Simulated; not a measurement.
The reference is C in the diamond structure (space group Fd-3m, No. 227; a = 3.554 Å). Axes: x, y, z lie along the cube axes.

Computed with PBEsol, spin-orbit coupling left out.

Before the change:

| Property | Result |
|---|---|
| Valence-band top at Γ | 0.00, 0.00, 0.00 eV |
| Valley order | a point along ⟨100⟩, about 1.3 Å⁻¹ from Γ 4.03 eV |

The change: tensor shear ε_xy = +1.01 % (engineering shear γ = 0.0202), atoms relaxed at fixed cell.

Problem. How does this affect the valence-band top at Γ and valley order?

Solution. The valence-band top at Γ (three highest levels, from the VBM) goes from 0.00, 0.00, 0.00 eV to 0.00, -0.05, -0.07 eV; the valley order (the lowest conduction-band minima on the path, energy above the VBM, named in the base's zone) changes from a point along ⟨100⟩, about 1.3 Å⁻¹ from Γ 4.03 eV to a point along [001], about 1.3 Å⁻¹ from Γ 3.94 eV; a point along [100], about 1.3 Å⁻¹ from Γ 4.00 eV; Γ 5.25 eV.

The levels and masses belong to the bands next to the band gap. The cells carry an imposed strain or load. No phonon test of stability was made.
